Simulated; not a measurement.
Take BaS in the rock salt structure (space group Fm-3m, No. 225; a = 6.429 Å) as the base. Axes: x, y, z lie along the cube axes.

Calculations: plane-wave PAW DFT at the PBE level (unnamed code 420 eV), no SOC.

Strains are applied to the cell and any free atomic positions relax.

One change was made to it. Results:

The energy grows by 2.3 meV/atom; the valence-band top at Γ (three highest levels, from the VBM) goes from 0.00, 0.00, 0.00 eV to 0.00, -0.04, -0.08 eV; the band gap decreases by 0.047 eV (2.23 eV → 2.19 eV); the pressure (mean of the normal stresses, compression positive) is nearly the same (-0.01 GPa against -0.02 GPa).

Question: What was done to the base?
A. tensor shear ε_xy = +0.57 %
B. tensor shear ε_xy = +0.86 %
C. tensor shear ε_xy = +0.29 %
D. tensor shear ε_xy = +1.71 %

Answer: D, tensor shear ε_xy = +1.71 %. For comparison, the energy relative to the base in the other runs: tensor shear ε_xy = +0.57 % gives +0.3 meV/atom; tensor shear ε_xy = +0.86 % gives +0.6 meV/atom; tensor shear ε_xy = +0.29 % gives +0.1 meV/atom.

Whether these cells are dynamically stable was not tested.
